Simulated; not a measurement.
Start of a relaxation of TiSe2 on TiSe2 on TiSe2 (TiSe2 octahedral (1T); facing Se atop Se, which symmetry holds and which is mostly a maximum against sliding):

```
CELL_PARAMETERS angstrom
      3.48297     0.00000     0.00000
     -1.74149     3.01634     0.00000
      0.00000     0.00000    33.50000
ATOMIC_POSITIONS crystal
  Se 0.66667 0.33333 0.26866
  Ti 0.00000 0.00000 0.31493
  Se 0.33333 0.66667 0.36119
  Se 0.33333 0.66667 0.45373
  Ti 0.00000 0.00000 0.50000
  Se 0.66667 0.33333 0.54627
  Se 0.66667 0.33333 0.63881
  Ti 0.00000 0.00000 0.68507
  Se 0.33333 0.66667 0.73134
```

These are PBE+D3(BJ) (plane waves to 420 eV, PAW) values and carry that method's errors. Scalar-relativistic, without spin–orbit coupling; the runs are not spin-polarised. Its k-point mesh 15×15×1, Fermi–Dirac width 0.05 eV. A dipole correction is on.

Held fixed: the whole cell; free forces relaxed under 0.012 eV/Å.

Q: What does it relax into, and how much energy is released?

A: The energy falls by 0.071 eV, and the end has space group P-3m1, which the start had and the run cannot lower; the largest move of an atom within the cell is 0.337 Å (Se1).

```
CELL_PARAMETERS angstrom
      3.48297     0.00000     0.00000
     -1.74149     3.01634     0.00000
      0.00000     0.00000    33.50000
ATOMIC_POSITIONS crystal
  Se 0.66667 0.33333 0.25860
  Ti 0.00000 0.00000 0.30551
  Se 0.33333 0.66667 0.35176
  Se 0.33333 0.66667 0.45355
  Ti 0.00000 0.00000 0.50000
  Se 0.66667 0.33333 0.54645
  Se 0.66667 0.33333 0.64823
  Ti 0.00000 0.00000 0.69449
  Se 0.33333 0.66667 0.74140
```
